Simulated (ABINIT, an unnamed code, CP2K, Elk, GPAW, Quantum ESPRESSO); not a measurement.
Code comparison for Rb₂S (Fm-3m, 3 atoms in the cell)

Self-consistent single point.

```xyz
3
Lattice="0.0000 3.8222 3.8222 3.8222 0.0000 3.8222 3.8222 3.8222 0.0000" Properties=species:S:1:pos:R:3 pbc="T T T"
Rb     5.7332     5.7332     5.7332
Rb     1.9111     1.9111     1.9111
S      0.0000     0.0000     0.0000
```

All programs got the same cell, k-point mesh and kind of occupations (in the unnamed code's words: kpoints.mp_grid.grid = 5 5 5; scf.occupations.method = fermi_dirac; scf.occupations.width = 0.05 eV); potentials, basis and cutoffs are each program's usual ones.

```
code                                                                                        model  pressure (GPa)  gap on the mesh (eV)  k-points       cutoff
----------------  -------------------------------------------------------------------------------  --------------  --------------------  --------  -----------
GPAW                                        PBEsol, GPAW PAW datasets PBEsol (made by gpaw-setup)            0.23                 2.057        10       600 eV
unnamed                                                           PBEsol, PAW files made with PBE            0.20                 2.058        10       420 eV
CP2K                   PBEsol, GPW, DZVP-MOLOPT-PBE-GTH basis, GTH-PBE potentials (POTENTIAL_UZH)            0.77                 2.109        63  grid 500 Ry
Elk               PBEsol, all-electron FP-LAPW, Elk's shipped species files, default APW+lo basis               –                 2.066        10     rgkmax 7
Quantum ESPRESSO            PBEsol, PseudoDojo standard norm-conserving (PBESOL) pseudopotentials            0.20                 2.058        10        55 Ry
ABINIT             PBEsol, norm-conserving pseudopotentials (PseudoDojo nc-sr-04 PBEsol standard)            0.20                 2.058        10       707 eV
```

A dash marks a value that a program does not give, or that is left out as unsure.

Gaps are read on the mesh.

The spread over the programs that give each value: pressure within 0.57 GPa; gap on the mesh within 0.052 eV.

The starting cell comes from a database of computed structures (which also holds hypothetical and non-ambient phases and stackings), without a prior relaxation at this level. Its lattice was rescaled by a random factor within 2.5 % of one.

Why do the programs differ, and what cannot be compared?

Differences of this kind can come from the potentials, where these differ, and from what each basis and cutoff leave unconverged. The zero of total energies and Fermi levels follows the potentials and each program's conventions, so they are not compared here. CP2K uses small atom-centred bases, whose incompleteness enters pressures, forces and empty levels differently from a plane-wave cutoff. Elk treats all electrons, but the usual bases taken here (sphere radii, linearisation, local orbitals, empty states) were not tested for convergence, so the values are no reference for the others. The unnamed code's pressure is given at a fixed set of plane waves, as the other plane-wave codes print theirs. The programs reduce the same mesh by symmetry to different extents, which changes the work and not the result.

The unnamed code is a quantum-chemistry and plane-wave program.

Keys are those of the unnamed code.
